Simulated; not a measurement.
**Response to strain in Fe4N**

Start from Fe4N (space group Pm-3m, No. 221; ferromagnetic; a cell from a computed database, its experimental status unchecked).

```xyz
5
Lattice="3.6895 0.0000 0.0000 0.0000 3.6895 0.0000 0.0000 0.0000 3.6895" Properties=species:S:1:pos:R:3 pbc="T T T"
Fe     0.0000     1.8448     1.8448
Fe     1.8448     0.0000     1.8448
Fe     1.8448     1.8448     0.0000
Fe     0.0000     0.0000     0.0000
N      1.8448     1.8448     1.8448
```

Cartesian axes are those of the cell as printed.

Strains are applied to the cell and any free atomic positions relax; under biaxial strain the out-of-plane vector relaxes too.

Calculations: Kohn–Sham DFT with the PBEsol functional, run with PAW and 420 eV plane waves, without spin-orbit coupling.

Notes on the quantities. pressure: mean of the normal stresses, compression positive; energy relative to the base: free energy F.

| change | pressure | largest site moment | energy relative to the base | shortest interatomic distance |
|---|---|---|---|---|
| base | 0.0 GPa | 2.97 μB | 0 meV/atom | 1.845 Å |
| biaxial strain −2.95 %, plane normal [001], relaxed out of plane | 9.0 GPa | 2.95 μB | +22 meV/atom | 1.790 Å |
| biaxial strain +2.42 %, plane normal [001], relaxed out of plane | -3.5 GPa | 2.97 μB | +9.4 meV/atom | 1.809 Å |
| uniaxial strain ε_xx = −3.04 % | 7.1 GPa | 2.96 μB | +10 meV/atom | 1.789 Å |
| uniaxial strain ε_zz = +2.81 % | -3.6 GPa | 2.97 μB | +6.6 meV/atom | 1.845 Å |

The magnetic state is the one reached from the starting moments; the real material's order can differ, and small cells can't hold many antiferromagnetic ones. Without a gap, meshes like the base's 13×13×13 leave anisotropic stresses uncertain by several tenths of a GPa, and small strain energies with them. No phonon test of stability was made.
